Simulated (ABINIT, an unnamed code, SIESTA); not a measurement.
**One structure in several programs: AlB₂ (P6/mmm, 3 atoms in the cell)**

Self-consistent single point.

```xyz
3
Lattice="1.5160 -2.6258 0.0000 1.5160 2.6258 0.0000 0.0000 0.0000 3.2838" Properties=species:S:1:pos:R:3 pbc="T T T"
Al     0.0000     0.0000     0.0000
B      1.5160     0.8753     1.6419
B      1.5160    -0.8753     1.6419
```

Shared settings, as the unnamed code writes them: kpoints.mp_grid.grid = 16 16 13; scf.occupations.method = gaussian; scf.occupations.width = 0.136 eV. Potentials and cutoffs stand in the table.

```json
[
 {"code": "SIESTA", "model": "GGA PBEsol, numerical atomic orbitals DZP, PseudoDojo PBEsol standard norm-conserving potentials (rewritten from UPF to PSML)", "pressure (GPa)": "-3.22", "cutoff": "grid 300 Ry"},
 {"code": "unnamed code", "model": "PBEsol, default PAW files made with PBE", "pressure (GPa)": "-5.86", "cutoff": "420 eV"},
 {"code": "ABINIT", "model": "PBEsol, PAW (JTH v2.0 PBE PAW, files made for PBE)", "pressure (GPa)": "-5.32", "cutoff": "21 Ha"}
]
```

The spread over the programs that give each value: pressure within 2.64 GPa.

SIESTA uses small atom-centred bases, whose incompleteness enters pressures, forces and empty levels differently from a plane-wave cutoff. The unnamed code's pressure is given at a fixed set of plane waves, as the other plane-wave codes print theirs; with its correction for the finite basis it is -5.63 GPa (the shift of 0.23 GPa shows how far the cutoff is from converged). In the pressure, SIESTA (by 2.37) lies more than 1 GPa from the median of the plane-wave programs.

The starting cell has typed, rounded lattice constants, without a prior relaxation at this level. Its lattice was rescaled by a random factor within 2.5 % of one.

Left out of this page: GPAW, Elk and FLEUR (not drawn, or without a comparable value).

Keys are those of the unnamed code.
